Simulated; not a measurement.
# A series of runs on InCuS2 (I-42d, 8 atoms in the cell)

```
InCuS2
1.0
   -2.77704     2.77704     5.59702
    2.77704    -2.77704     5.59702
    2.77704     2.77704    -5.59702
In Cu S
2 2 4
Direct
  0.50000   0.50000   0.00000
  0.25000   0.75000   0.50000
  0.75000   0.25000   0.50000
  0.00000   0.00000   0.00000
  0.87500   0.90380   0.52880
  0.09620   0.62500   0.97120
  0.37500   0.34620   0.47120
  0.65380   0.12500   0.02880
```

Base run A: PBE run with an electronic-structure code, self-consistent single point.

Its settings: kpoints.mp_grid.grid = 8 8 8; kpoints.mp_grid.shift = 0.5 0.5 0.5; hamiltonian.xc = pbe; hamiltonian.pseudopotentials = {kind: paw} (the program's default PAW files); scf.occupations.method = cold; scf.occupations.width = 0.0037 Ry.

The starting cell comes from a database of computed structures (which also holds hypothetical and non-ambient phases and stackings), without a prior relaxation at this level. Its lattice was rescaled by a random factor within 2.5 % of one. The program's pressure includes its estimate of the finite-basis (Pulay) stress. The shifted mesh does not hold Γ, so a gap read on it misses any band edge there.

ΔF is the free energy per atom less that of run A. 

The default is no shift, so those meshes hold Γ.

Run A gave: pressure (GPa) 0.85; largest force (eV/Å) 0.080; k-points 56.

Runs:
- B: kpoints.mp_grid.grid, kpoints.mp_grid.shift = 5 5 5, default
- C: kpoints.mp_grid.grid, kpoints.mp_grid.shift = 5 5 5, 0.5 0.5 0.5
- D: kpoints.mp_grid.grid, kpoints.mp_grid.shift = 6 6 6, default
- E: kpoints.mp_grid.grid, kpoints.mp_grid.shift = 6 6 6, 0.5 0.5 0.5
- F: kpoints.mp_grid.grid, kpoints.mp_grid.shift = 7 7 7, default
- G: kpoints.mp_grid.grid, kpoints.mp_grid.shift = 7 7 7, 0.5 0.5 0.5
- H: kpoints.mp_grid.grid, kpoints.mp_grid.shift = 8 8 8, default
- I: kpoints.mp_grid.grid, kpoints.mp_grid.shift = 8 8 8, 0 0 0.5

Question: What does run C change against A?

Answer: The free energy stays essentially unchanged (within 1 meV/atom), the pressure stays at 0.85 GPa, the largest force stays at 0.080 eV/Å and the gap on the mesh goes from 0.312 to 0.521 eV.

Question: What does run D change against A?

Answer: The free energy hardly moves (within 1 meV/atom), the pressure stays at 0.85 GPa, the largest force hardly changes (0.080 to 0.081 eV/Å) and no clean gap remains on the mesh (levels overlap or are partly filled), against 0.31 eV before.

| run | ΔF (meV/atom) | pressure (GPa) | largest force (eV/Å) | k-points |
|---|---|---|---|---|
| A | 0.00 | 0.85 | 0.080 | 56 |
| B | 0.40 | 0.87 | 0.082 | 18 |
| C | -0.06 | 0.85 | 0.080 | 18 |
| D | 0.20 | 0.85 | 0.081 | 30 |
| E | -0.02 | 0.85 | 0.080 | 28 |
| F | 0.13 | 0.85 | 0.080 | 40 |
| G | -0.01 | 0.85 | 0.080 | 40 |
| H | 0.08 | 0.85 | 0.080 | 59 |
| I | 0.00 | 0.85 | 0.080 | 90 |

Keys are those of the program.
